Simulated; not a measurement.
# LiF: response to strain

Base system: LiF in the CsCl type structure (space group Pm-3m, No. 221; a = 2.517 Å; a model cell, its experimental status unchecked). Axes: x, y, z lie along the cube axes.

Strains are applied to the cell and any free atomic positions relax; under biaxial strain the out-of-plane vector relaxes too.

Method: r2SCAN, PAW, 500 eV (no SOC).

Notes on the quantities. energy relative to the base: free energy F.

| case | gap character | energy relative to the base | band gap | shortest interatomic distance |
|---|---|---|---|---|
| base | indirect, M → Γ | 0 meV/atom | 8.91 eV | 2.179 Å |
| biaxial strain −1.45 %, plane normal [110], relaxed out of plane | indirect, Y → Γ | +0.9 meV/atom | 8.91 eV | 2.148 Å |
| isotropic strain +1.41 % | indirect, M → Γ | +3.3 meV/atom | 8.54 eV | 2.210 Å |
| uniaxial strain ε_xx = −5.95 % | indirect, M → Γ | +29 meV/atom | 9.08 eV | 2.137 Å |
| uniaxial strain ε_xx = +1.45 % | indirect, R → Γ | +1.5 meV/atom | 8.74 eV | 2.190 Å |
| uniaxial strain ε_yy = −5.84 % | indirect, M → Γ | +28 meV/atom | 9.08 eV | 2.138 Å |
| uniaxial strain ε_zz = −3.55 % | indirect, M → Γ | +9.7 meV/atom | 9.03 eV | 2.154 Å |
| uniaxial strain ε_zz = +0.65 % | indirect, R → Γ | +0.3 meV/atom | 8.83 eV | 2.184 Å |
| tensor shear ε_yz = +0.54 % | indirect, Y → Γ | -0.1 meV/atom | 8.91 eV | 2.172 Å |
| tensor shear ε_xz = +2.40 % | indirect, Y → Γ | -1.8 meV/atom | 8.92 eV | 2.145 Å |

No phonon test of stability was made. Under tensor shear ε_yz = +0.54 % and tensor shear ε_xz = +2.40 % the cell ends below the base's energy or with stress of the wrong sign: the atoms slid into a distortion or the cell is elastically unstable, so the base is not a stable minimum at this level. This is not the structure that LiF has at room temperature and ambient pressure. k-point labels follow each cell's own Brillouin zone.
